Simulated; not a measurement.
The parent structure is C in the graphite type structure (space group P6_3/mmc, No. 194; a = 2.4554 Å, c = 6.6706 Å; layered, stacked along the Cartesian z axis). Axes: x lies along a and z along c of the hexagonal cell.

Calculations: DFT with r2SCAN+rVV10, PAW potentials and a 500 eV plane-wave cutoff, scalar-relativistic without spin-orbit coupling.

For the base:

```
Quantity                          Value
-----------------------------  --------
Pressure                        0.0 GPa
Shortest interatomic distance  141.8 pm
```

Perturbation: compressive biaxial strain of 4.85 % in the plane normal to [001], as in epitaxy on a mismatched substrate; the out-of-plane cell vector and the atoms relax.

Question: What happens to the pressure and shortest interatomic distance?

Answer: The pressure (mean of the normal stresses, compression positive) goes from zero to 53.7 GPa; the shortest interatomic distance shrinks by 6.9 pm, from 141.8 pm to 134.9 pm.

Both cells are gapless and were run on the same 15 × 15 × 5 k-mesh. Symmetry keeps the layers flat; buckling or rippling under the compression was not tried, and no phonon test of stability was made.
